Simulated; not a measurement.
Worked example: self-consistent single point of BaF2 (Fm-3m, 3 atoms in the cell) in the unnamed code.

Method: PBE, PAW files (plane waves; the unnamed code).

The change in words: lattice scaled by 0.98. Reference geometry:
```xyz
3
Lattice="0.0000 3.0366 3.0366 3.0366 0.0000 3.0366 3.0366 3.0366 0.0000" Properties=species:S:1:pos:R:3 pbc="T T T"
Ba     0.0000     0.0000     0.0000
F      1.5183     1.5183     1.5183
F      4.5549     4.5549     4.5549
```

Reference input (self-consistent single point, DFT, PBE, plane waves, PAW files): basis.ecutwfc = 30.9 Ry; kpoints.mp_grid.grid = 8 8 8; hamiltonian.xc = pbe; hamiltonian.pseudopotentials = {kind: paw} (the program's default PAW files); scf.occupations.method = fermi_dirac; scf.occupations.width = 0.0037 Ry. This run's input differs from it in these lines:

Unnamed-code input:
```diff
@@ -3,9 +3,9 @@
   lattice:
-    - [0.00000000, 3.03660000, 3.03660000]
-    - [3.03660000, 0.00000000, 3.03660000]
-    - [3.03660000, 3.03660000, 0.00000000]
+    - [0.00000000, 2.97586800, 2.97586800]
+    - [2.97586800, 0.00000000, 2.97586800]
+    - [2.97586800, 2.97586800, 0.00000000]
   atoms:
     - { symbol: Ba, position_ang: [0.00000000, 0.00000000, 0.00000000] }
-    - { symbol: F, position_ang: [1.51830000, 1.51830000, 1.51830000] }
-    - { symbol: F, position_ang: [4.55490000, 4.55490000, 4.55490000] }
+    - { symbol: F, position_ang: [1.48793400, 1.48793400, 1.48793400] }
+    - { symbol: F, position_ang: [4.46380200, 4.46380200, 4.46380200] }
 basis:
```

Output (repeated stretches shortened):

```
SCF iter   1: F=—  HF=-7574.957331 eV  |F-HF|=—  |Δ(HF+E_count)|=         —  Δρ=1.41e-1  dr2=9.46e0  ethr=3.10e-3  ⟨swp⟩=8.6  Hψ=3421  notcnv=0
all-band conjugate gradients solve this SCF's bands
preconditioner: auto → none
SCF iter   2: F=—  HF=-7572.355717 eV  |F-HF|=—  |Δ(HF+E_count)|=    2.60e0  Δρ=3.22e-2  dr2=3.40e-1  ethr=3.10e-3  ⟨swp⟩=4.9  Hψ=1631  notcnv=0
SCF iter   3: F=—  HF=-7572.308771 eV  |F-HF|=—  |Δ(HF+E_count)|=   4.69e-2  Δρ=8.63e-3  dr2=3.84e-2  ethr=1.42e-3  ⟨swp⟩=2.1  Hψ=800  notcnv=0
SCF iter   4: F=—  HF=-7572.328422 eV  |F-HF|=—  |Δ(HF+E_count)|=   1.97e-2  Δρ=1.32e-3  dr2=9.54e-4  ethr=1.60e-4  ⟨swp⟩=3.4  Hψ=933  notcnv=0
SCF iter   5: F=—  HF=-7572.329649 eV  |F-HF|=—  |Δ(HF+E_count)|=   1.23e-3  Δρ=1.60e-4  dr2=1.52e-5  ethr=3.97e-6  ⟨swp⟩=2.2  Hψ=957  notcnv=0
SCF iter   6: F=—  HF=-7572.329752 eV  |F-HF|=—  |Δ(HF+E_count)|=   1.03e-4  Δρ=2.82e-5  dr2=3.38e-7  ethr=6.33e-8  ⟨swp⟩=2.1  Hψ=748  notcnv=0
SCF iter   7: F=-7572.329752 eV  HF=-7572.329752 eV  |F-HF|=7.98e-9  |Δ(HF+E_count)|=   7.27e-8  Δρ=4.57e-6  dr2=9.43e-9  ethr=4.17e-10  ⟨swp⟩=7.3  Hψ=2718  notcnv=0
SCF 1 converged in 7 iterations: F = -7572.329752 eV  dr2 = 9.43e-9
Free energy (F): -7572.329752 eV
Internal energy: -7572.329752 eV  (E = F + TS)
E sigma→0 (E₀):  -7572.329752 eV
Fermi energy:    8.176615 eV
--- Forces (eV/Å), atoms counted from 1 ---
  atom   1  Ba    -0.00000000     0.00000000    -0.00000000
   [... zero for the other atoms too ...]
--- Stress (GPa, compression-positive) ---
       11.019182      -0.000000      -0.000000
        0.000000      11.019182      -0.000000
       -0.000000       0.000000      11.019182
  P = ⅓ Tr σ = 11.0192 GPa (110.192 kbar)
  The stress holds the Pulay correction. Without it, at fixed plane waves, as pw.x and ABINIT print it: P = 10.7723 GPa
```

The run converged in 7 iterations. Against the reference run the free energy goes up by 55.8 meV/atom, the pressure goes from 5.55 to 11.02 GPa and the gap on the mesh goes from 7.103 to 7.364 eV.

The starting cell comes from a database of computed structures (which also holds hypothetical and non-ambient phases and stackings), without a prior relaxation at this level. Its lattice was rescaled by a random factor within 2.5 % of one. For this run, on top of that: lattice scaled by 0.98. With a pressure of about 11 GPa the cell is away from its equilibrium volume at this level. The unnamed code's pressure includes its estimate of the finite-basis (Pulay) stress.
